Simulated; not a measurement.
A short convergence ladder for Te (R-3m, 1 atom in the cell; not tellurium's ambient phase, which is trigonal and built of helical chains)

```yaml
crystal:
  lattice:
    - [2.31282, 1.33531, 1.69603]
    - [-2.31282, 1.33531, 1.69603]
    - [0.00000, -2.67062, 1.69603]
  atoms:
    - { symbol: Te, position: [0.50000, 0.50000, 0.50000] }
```

Base method: LDA (PW92), default PAW files made with PBE (plane waves).

Base settings: basis.ecutwfc = 30.9 Ry; kpoints.mp_grid.grid = 10 10 10; hamiltonian.xc = lda; hamiltonian.pseudopotentials = {kind: paw} (the program's default PAW files); scf.occupations.method = gaussian; scf.occupations.width = 0.0073 Ry.

The count of work is k-points × plane waves × bands × iterations; it is no time. 

**The size of a vacancy's supercell**

On Te (R-3m, 2 atoms in the cell), and larger cells.

Steps: 2 x 1 x 1 supercell, one Te atom taken out, nothing relaxed; 2 x 2 x 1 supercell, one Te atom taken out, nothing relaxed; and so on, with the mesh thinned in proportion.

Only quantities that move along the ladder and can be compared are tabulated.

| atoms | unrelaxed vacancy energy (eV) | count of work / last |
|---|---|---|
| 2 | 0.448 | 0.063 |
| 4 | 0.781 | 0.14 |
| 8 | 1.177 | 0.13 |
| 12 | 1.029 | 0.51 |
| 18 | 1.093 | 0.92 |
| 27 | 1.239 | 1.0 |

Smallest size that holds the unrelaxed vacancy energy within 0.1 eV: not settled: the last two steps still differ by 0.15 eV, over half the tolerance, so the ladder does not show it.

On the base run: the starting cell comes from a database of computed structures (which also holds hypothetical and non-ambient phases and stackings), without a prior relaxation at this level. Its lattice was rescaled by up to half a per cent.

Keys are those of the program.
